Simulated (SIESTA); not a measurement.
SIESTA 5.4.2, DFT, PBE, numerical atomic orbitals DZP, PseudoDojo PBE standard norm-conserving (rewritten from UPF to PSML): PbI2 (from the phase in space group 186, mp-567503) (I4Pb2), 6 atoms. Basis and mesh were picked for this test and aren't claimed converged.

| Item | Result |
|---|---|
| cell | 4.62, 4.62, 14.55 Å; 90, 90, 120° |
| task | scf |
| k mesh | 6×6×2 |
| PAO.BasisSize | DZP |
| PAO.EnergyShift | 0.01 Ry |
| MeshCutoff | 300 Ry |
| ElectronicTemperature | 300 K |
| MaxSCFIterations | 200 |
| SCF.DM.Tolerance | 0.0001 |
| Diag.ParallelOverK | true |
| SolutionMethod | diagon (default) |
| Diag.Algorithm | Divide-and-Conquer (default) |
| SCF.H.Tolerance | 0.001 eV (default) |
| k-points | 46 |
| basis orbitals | 88 |
| electrons | 56 |
| real-space mesh | 48×48×160 |

Settings of this run: SCF.Mixer.Method = linear, SCF.Mixer.Weight = 0.25, SCF.Mixer.History = 6, SCF.Mix.First = true, SCF.Mix = Hamiltonian, SCF.Mixer.Restart = 0; 2 ranks.

| iteration | FreeEng (eV) | dDmax | dHmax (eV) |
|---|---|---|---|
| 1 | -5207.557395 | 0.466319 | 5.260891 |
| 2 | -5208.630281 | 0.066656 | 2.314373 |
| 3 | -5208.732891 | 0.025450 | 1.309903 |
| 4 | -5208.762537 | 0.013927 | 0.827720 |
| 5 | -5208.774283 | 0.009104 | 0.542094 |
| 6 | -5208.779237 | 0.006178 | 0.359728 |
| 7 | -5208.781392 | 0.004193 | 0.240329 |
| 8 | -5208.782348 | 0.002826 | 0.161285 |
| 9 | -5208.782777 | 0.001892 | 0.108607 |
| 10 | -5208.782971 | 0.001259 | 0.073332 |
| 11 | -5208.783059 | 0.000833 | 0.049623 |
| 12 | -5208.783100 | 0.000549 | 0.033643 |
| 13 | -5208.783118 | 0.000361 | 0.022846 |
| 14 | -5208.783127 | 0.000236 | 0.015537 |
| 15 | -5208.783131 | 0.000153 | 0.010580 |
| 16 | -5208.783132 | 0.000101 | 0.007215 |
| 17 | -5208.783133 | 0.000067 | 0.004926 |
| 18 | -5208.783134 | 0.000045 | 0.003368 |
| 19 | -5208.783134 | 0.000030 | 0.002305 |
| 20 | -5208.783134 | 0.000020 | 0.001580 |
| 21 | -5208.783134 | 0.000013 | 0.001085 |
| 22 | -5208.783134 | 0.000009 | 0.000746 |

It converged after 22 SCF iterations.

Which change of one setting makes this cycle converge in far fewer steps?

One answer among several that fit: SCF.Mixer.Method = Pulay (9 SCF iterations) or SCF.Mixer.Method = Broyden (9 SCF iterations), all else kept. The first change moves the result by: energy equal as printed, forces (largest component) 0.010 meV/Å, pressure under 0.001 GPa. Counts are of single runs.
